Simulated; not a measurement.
Start of a relaxation of Y-slab on GaN-ML (a run towards one local minimum of the spacing) (the planes next to the gap being the flat sheet of Ga and N below and Y above; GaN-ML a predicted or substrate-bound sheet, here free; layers strained to one cell):

```yaml
crystal:
  lattice:
    - [9.62114, 0.00000, 0.00000]
    - [-4.81057, 8.33215, 0.00000]
    - [0.00000, 0.00000, 29.53000]
  atoms:
    - { symbol: Ga, position: [0.11111, 0.22222, 0.32171] }
    - { symbol: Ga, position: [0.11111, 0.55556, 0.32171] }
    - { symbol: Ga, position: [0.11111, 0.88889, 0.32171] }
    - { symbol: Ga, position: [0.44444, 0.22222, 0.32171] }
    - { symbol: Ga, position: [0.44444, 0.55556, 0.32171] }
    - { symbol: Ga, position: [0.44444, 0.88889, 0.32171] }
    - { symbol: Ga, position: [0.77778, 0.22222, 0.32171] }
    - { symbol: Ga, position: [0.77778, 0.55556, 0.32171] }
    - { symbol: Ga, position: [0.77778, 0.88889, 0.32171] }
    - { symbol: N, position: [0.22222, 0.11111, 0.32171] }
    - { symbol: N, position: [0.22222, 0.44444, 0.32171] }
    - { symbol: N, position: [0.22222, 0.77778, 0.32171] }
    - { symbol: N, position: [0.55556, 0.11111, 0.32171] }
    - { symbol: N, position: [0.55556, 0.44444, 0.32171] }
    - { symbol: N, position: [0.55555, 0.77778, 0.32171] }
    - { symbol: N, position: [0.88889, 0.11111, 0.32171] }
    - { symbol: N, position: [0.88889, 0.44444, 0.32171] }
    - { symbol: N, position: [0.88889, 0.77778, 0.32171] }
    - { symbol: Y, position: [0.80952, 0.76191, 0.39282] }
    - { symbol: Y, position: [0.95238, 0.19048, 0.39282] }
    - { symbol: Y, position: [0.09524, 0.61905, 0.39282] }
    - { symbol: Y, position: [0.23809, 0.04762, 0.39282] }
    - { symbol: Y, position: [0.38095, 0.47619, 0.39282] }
    - { symbol: Y, position: [0.52381, 0.90476, 0.39282] }
    - { symbol: Y, position: [0.66667, 0.33333, 0.39282] }
    - { symbol: Y, position: [0.76190, 0.95238, 0.48798] }
    - { symbol: Y, position: [0.90476, 0.38095, 0.48798] }
    - { symbol: Y, position: [0.04762, 0.80952, 0.48798] }
    - { symbol: Y, position: [0.19048, 0.23810, 0.48798] }
    - { symbol: Y, position: [0.33333, 0.66667, 0.48798] }
    - { symbol: Y, position: [0.47619, 0.09524, 0.48798] }
    - { symbol: Y, position: [0.61905, 0.52381, 0.48798] }
    - { symbol: Y, position: [0.80952, 0.76191, 0.58314] }
    - { symbol: Y, position: [0.95238, 0.19048, 0.58314] }
    - { symbol: Y, position: [0.09524, 0.61905, 0.58314] }
    - { symbol: Y, position: [0.23809, 0.04762, 0.58314] }
    - { symbol: Y, position: [0.38095, 0.47619, 0.58314] }
    - { symbol: Y, position: [0.52381, 0.90476, 0.58314] }
    - { symbol: Y, position: [0.66667, 0.33333, 0.58314] }
    - { symbol: Y, position: [0.76190, 0.95238, 0.67829] }
    - { symbol: Y, position: [0.90476, 0.38095, 0.67829] }
    - { symbol: Y, position: [0.04762, 0.80952, 0.67829] }
    - { symbol: Y, position: [0.19048, 0.23810, 0.67829] }
    - { symbol: Y, position: [0.33333, 0.66667, 0.67829] }
    - { symbol: Y, position: [0.47619, 0.09524, 0.67829] }
    - { symbol: Y, position: [0.61905, 0.52381, 0.67829] }
```

Level of theory: PBE+D3(BJ) (plane waves to 420 eV, PAW). No spin–orbit coupling. Its k-point mesh 4×4×1, Fermi–Dirac width 0.05 eV. A dipole correction is on.

Held fixed: the whole cell; x and y of atoms 33, 34, 35, 36, 37, 38, 39, 40, 41, 42, 43, 44, 45, 46 are held; free forces relaxed under 0.02 eV/Å.

**Question.** What does it relax into, and how much energy is released?

**Answer.** The energy falls by 17.652 eV, and the end has space group P3, which the start had and the run cannot lower; the largest move of an atom within the cell is 1.541 Å (Ga5).

```yaml
crystal:
  lattice:
    - [9.62114, 0.00000, 0.00000]
    - [-4.81057, 8.33215, 0.00000]
    - [0.00000, 0.00000, 29.53000]
  atoms:
    - { symbol: Ga, position: [0.11438, 0.23494, 0.30224] }
    - { symbol: Ga, position: [0.17451, 0.50395, 0.28089] }
    - { symbol: Ga, position: [0.12057, 0.88562, 0.30224] }
    - { symbol: Ga, position: [0.44091, 0.21685, 0.31460] }
    - { symbol: Ga, position: [0.49605, 0.67055, 0.28089] }
    - { symbol: Ga, position: [0.32945, 0.82549, 0.28089] }
    - { symbol: Ga, position: [0.78315, 0.22405, 0.31460] }
    - { symbol: Ga, position: [0.77595, 0.55909, 0.31460] }
    - { symbol: Ga, position: [0.76506, 0.87943, 0.30224] }
    - { symbol: N, position: [0.21508, 0.11427, 0.32520] }
    - { symbol: N, position: [0.16427, 0.40857, 0.35601] }
    - { symbol: N, position: [0.24430, 0.83573, 0.35601] }
    - { symbol: N, position: [0.56875, 0.13116, 0.33526] }
    - { symbol: N, position: [0.56241, 0.43125, 0.33526] }
    - { symbol: N, position: [0.59143, 0.75570, 0.35601] }
    - { symbol: N, position: [0.88573, 0.10081, 0.32520] }
    - { symbol: N, position: [0.86884, 0.43759, 0.33526] }
    - { symbol: N, position: [0.89919, 0.78492, 0.32520] }
    - { symbol: Y, position: [0.79451, 0.77772, 0.39609] }
    - { symbol: Y, position: [0.98321, 0.20549, 0.39609] }
    - { symbol: Y, position: [0.08661, 0.58578, 0.37627] }
    - { symbol: Y, position: [0.22228, 0.01679, 0.39609] }
    - { symbol: Y, position: [0.41422, 0.50083, 0.37627] }
    - { symbol: Y, position: [0.49917, 0.91339, 0.37627] }
    - { symbol: Y, position: [0.66667, 0.33333, 0.39552] }
    - { symbol: Y, position: [0.76243, 0.96146, 0.49398] }
    - { symbol: Y, position: [0.90790, 0.38687, 0.49311] }
    - { symbol: Y, position: [0.03854, 0.80097, 0.49398] }
    - { symbol: Y, position: [0.19903, 0.23757, 0.49398] }
    - { symbol: Y, position: [0.33333, 0.66667, 0.49203] }
    - { symbol: Y, position: [0.47897, 0.09210, 0.49311] }
    - { symbol: Y, position: [0.61313, 0.52103, 0.49311] }
    - { symbol: Y, position: [0.80952, 0.76190, 0.58724] }
    - { symbol: Y, position: [0.95238, 0.19048, 0.58724] }
    - { symbol: Y, position: [0.09524, 0.61905, 0.58774] }
    - { symbol: Y, position: [0.23810, 0.04762, 0.58724] }
    - { symbol: Y, position: [0.38095, 0.47619, 0.58774] }
    - { symbol: Y, position: [0.52381, 0.90476, 0.58774] }
    - { symbol: Y, position: [0.66667, 0.33333, 0.58717] }
    - { symbol: Y, position: [0.76190, 0.95238, 0.68051] }
    - { symbol: Y, position: [0.90476, 0.38095, 0.68128] }
    - { symbol: Y, position: [0.04762, 0.80952, 0.68051] }
    - { symbol: Y, position: [0.19048, 0.23810, 0.68051] }
    - { symbol: Y, position: [0.33333, 0.66667, 0.68037] }
    - { symbol: Y, position: [0.47619, 0.09524, 0.68128] }
    - { symbol: Y, position: [0.61905, 0.52381, 0.68128] }
```
